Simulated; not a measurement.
# BaHfO3: strain along the normal

BaHfO3 (cubic perovskite, Pm-3m, 14.373 Å³/atom at rest) under an equal strain ε in the (111) plane with the normal axis free, as in a coherent film. PBEsol in a plane-wave DFT program (PAW, default set), 420 eV, 8×8×8 Γ-centred mesh, Fermi-Dirac smearing 0.05 eV; ions are relaxed within the symmetry of each cell.

Here s stands for strain and y for normal strain.

```
strain (%)  normal strain (%)
----------  -----------------
-1.00                    0.76
-0.50                    0.37
0.00                     0.00
0.50                    -0.36
1.00                    -0.72
2.50                        ?
```

Taking a straight line for y over the 5 complete rows: Means: s 0, y 0.010. About the means, the sum of products is -1.8450 and the sum of squares of s is 2.5000; the slope is their ratio. Least squares gives y = 0.010 - 0.7380·s. Residuals (row less fit): 0.012, -0.009, -0.010, -0.001, 0.008; standard error 0.011 (degrees of freedom: 3). The slope, -0.74 ± 0.01, is the elastic response of the normal axis.

**Question.** Predict the withheld y at s = 2.50 from the fit, and compare with the calculation.

**Answer.** y = 0.010 - 0.7380 × 2.5 = -1.835%. The calculation gives -1.72%, 0.115% above the prediction (4.6 % of the range of y, this row included). The row lies outside the fitted rows, so this is an extrapolation. From the scatter of the fitted rows alone, a prediction at this place has a standard error of 0.022%, so the miss is 5.2 times that.

One order more, fitted to all 11 runs of the series, follows each within 0.01, so the miss is the next term of a smooth law. The primitive cell can neither tilt nor turn polar against its symmetry, as such crystals can under strain. Rows are the converged runs of the series near zero and its far end; series whose fitted rows scatter by over a few per cent of the range, as at a crossing or softening among them, aren't shown in this form. Most that stay on the fit to the last digits aren't either.
